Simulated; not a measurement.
Consider this model of amorphous Al₂₄Ba₄O₄₀. The frame is taken from the quench, at a set temperature of 300 K (mean kinetic temperature of the stretch 329 K), run with the CHGNet potential and a short-range wall. O atoms were pushed apart under 1.9 Å during the dynamics, to hinder bonds among them. The volume is set by the preparation, not predicted. It is a model cell: composition and starting density were chosen by hand, and all elements were melted together. The stretch lasted under a few ps.

```
CELL_PARAMETERS angstrom
      9.39000     0.00000     0.00000
      0.00000     9.39000     0.00000
      0.00000     0.00000     9.39000
ATOMIC_POSITIONS crystal
  Al 0.25640 0.71975 0.97098
  Al 0.06175 0.91242 0.83319
  Al 0.41830 0.79942 0.46230
  Al 0.19337 0.66906 0.62900
  Al 0.16056 0.29231 0.58200
  Al 0.64546 0.63189 0.44291
  Al 0.96715 0.72048 0.41200
  Al 0.68463 0.84035 0.26026
  Al 0.89726 0.41844 0.41608
  Al 0.33204 0.15304 0.36923
  Al 0.82054 0.38436 0.68598
  Al 0.47501 0.41391 0.25740
  Al 0.19893 0.58994 0.28551
  Al 0.14649 0.46290 0.81389
  Al 0.15159 0.98715 0.48679
  Al 0.67851 0.17697 0.26445
  Al 0.97631 0.22911 0.89729
  Al 0.21206 0.31809 0.10059
  Al 0.66058 0.18058 0.91930
  Al 0.86439 0.65070 0.72845
  Al 0.47062 0.45795 0.92571
  Al 0.51041 0.67997 0.74365
  Al 0.49507 0.36908 0.58842
  Al 0.73917 0.85327 0.91138
  Ba 0.99595 0.03285 0.15877
  Ba 0.80790 0.04756 0.59296
  Ba 0.82664 0.51646 0.07573
  Ba 0.37368 0.04165 0.78044
  O  0.14820 0.16892 0.43408
  O  0.71077 0.14478 0.08734
  O  0.50126 0.26095 0.89855
  O  0.99926 0.70997 0.59260
  O  0.95798 0.05236 0.88910
  O  0.91303 0.80387 0.83662
  O  0.50201 0.22718 0.32431
  O  0.03183 0.31344 0.05850
  O  0.24571 0.69529 0.43089
  O  0.79439 0.70130 0.33666
  O  0.78980 0.54265 0.56034
  O  0.75093 0.81941 0.09091
  O  0.81079 0.30585 0.29677
  O  0.18567 0.48013 0.62158
  O  0.54982 0.46451 0.09992
  O  0.11778 0.26763 0.77664
  O  0.80239 0.27929 0.84639
  O  0.93739 0.49286 0.81014
  O  0.53054 0.74983 0.31520
  O  0.70414 0.01421 0.34579
  O  0.69454 0.68582 0.82265
  O  0.66048 0.28027 0.61784
  O  0.58904 0.76714 0.57473
  O  0.20817 0.90331 0.94687
  O  0.35093 0.24958 0.57315
  O  0.17532 0.67315 0.12920
  O  0.52636 0.47559 0.43032
  O  0.01964 0.89359 0.39215
  O  0.64771 0.00695 0.83155
  O  0.26383 0.15732 0.17642
  O  0.29325 0.43253 0.24613
  O  0.27690 0.43002 0.94908
  O  0.33635 0.97245 0.42321
  O  0.11635 0.97815 0.66547
  O  0.95745 0.31337 0.56083
  O  0.48832 0.49812 0.72705
  O  0.42632 0.67817 0.91371
  O  0.15331 0.65514 0.82401
  O  0.35294 0.77218 0.66224
  O  0.01655 0.54278 0.33819
```

Level of theory: PBE, scalar-relativistic without spin-orbit coupling (plane waves to 420 eV, PAW). Sampling: the zone centre alone; Fermi-Dirac width 0.02 eV; no spin polarisation.

What static pressure (without the ions' kinetic part) does the frame have on this sampling and cutoff?

5.24 GPa

List the forces that the calculation returns.


| atom | Fx | Fy | Fz |
|---|---|---|---|
| Al1 | -0.67 | 0.55 | -0.22 |
| Al2 | 0.63 | -0.26 | -0.74 |
| Al3 | -1.05 | 0.34 | 1.04 |
| Al4 | -0.45 | 0.29 | -0.06 |
| Al5 | -0.91 | 0.44 | 1.30 |
| Al6 | -0.29 | 0.22 | 1.28 |
| Al7 | 0.04 | -0.49 | 0.20 |
| Al8 | -0.05 | 1.54 | -0.33 |
| Al9 | -0.08 | -0.90 | 0.70 |
| Al10 | 0.39 | 0.86 | -1.88 |
| Al11 | -1.07 | -1.73 | -0.45 |
| Al12 | 0.69 | -1.09 | 0.86 |
| Al13 | 0.01 | -0.35 | -0.11 |
| Al14 | -0.70 | -0.01 | -0.43 |
| Al15 | -0.31 | -1.08 | -0.14 |
| Al16 | -0.74 | 0.20 | -0.34 |
| Al17 | 0.83 | 1.23 | -0.57 |
| Al18 | 1.51 | 0.51 | -0.08 |
| Al19 | -0.24 | -1.21 | -0.67 |
| Al20 | 1.49 | 1.60 | -0.21 |
| Al21 | -1.57 | -0.99 | -0.31 |
| Al22 | 0.15 | 1.87 | -0.42 |
| Al23 | 1.37 | -0.76 | 0.52 |
| Al24 | 0.16 | 0.58 | -0.79 |
| Ba25 | 0.43 | -0.09 | 0.53 |
| Ba26 | -0.15 | -0.19 | 0.41 |
| Ba27 | 0.13 | 0.31 | -0.04 |
| Ba28 | 0.27 | 0.57 | 0.36 |
| O29 | -0.58 | -0.11 | -0.13 |
| O30 | 0.56 | -0.17 | 0.94 |
| O31 | -0.80 | 1.58 | -0.20 |
| O32 | 0.04 | -0.56 | 0.89 |
| O33 | -0.62 | -0.11 | 1.05 |
| O34 | -0.87 | -0.24 | 0.09 |
| O35 | 0.59 | 0.89 | -1.02 |
| O36 | -0.56 | -0.26 | -0.43 |
| O37 | 0.65 | 0.13 | 0.41 |
| O38 | -0.45 | -0.04 | 0.57 |
| O39 | -0.23 | -0.95 | -0.08 |
| O40 | 0.00 | 0.33 | -0.09 |
| O41 | 0.07 | 1.40 | 0.63 |
| O42 | 0.46 | -0.51 | -0.07 |
| O43 | 0.89 | 0.31 | -0.20 |
| O44 | 0.34 | 0.33 | 0.08 |
| O45 | 0.32 | 0.18 | 0.14 |
| O46 | -0.56 | 0.39 | -0.96 |
| O47 | -0.31 | -0.46 | 0.06 |
| O48 | 0.34 | -2.09 | -0.26 |
| O49 | -0.86 | -0.64 | -0.47 |
| O50 | 0.60 | 0.65 | -0.29 |
| O51 | 0.24 | -1.01 | -0.78 |
| O52 | -0.07 | -0.06 | 0.27 |
| O53 | 0.20 | -0.06 | -0.75 |
| O54 | -0.31 | 0.43 | -0.24 |
| O55 | 0.71 | 1.83 | -0.32 |
| O56 | 0.13 | 1.06 | -0.79 |
| O57 | 0.73 | -1.23 | 0.47 |
| O58 | -0.10 | 0.12 | 0.53 |
| O59 | -1.51 | -0.23 | 0.15 |
| O60 | -0.07 | -0.62 | 1.01 |
| O61 | 0.08 | -0.83 | 0.91 |
| O62 | 0.18 | -0.15 | -0.29 |
| O63 | -0.68 | 0.42 | -0.05 |
| O64 | 0.14 | -1.23 | 0.13 |
| O65 | 1.34 | -0.60 | 1.14 |
| O66 | 0.28 | -0.09 | -0.33 |
| O67 | -0.20 | 0.11 | -1.19 |
| O68 | 0.07 | 0.14 | 0.07 |
(forces in eV/Å)
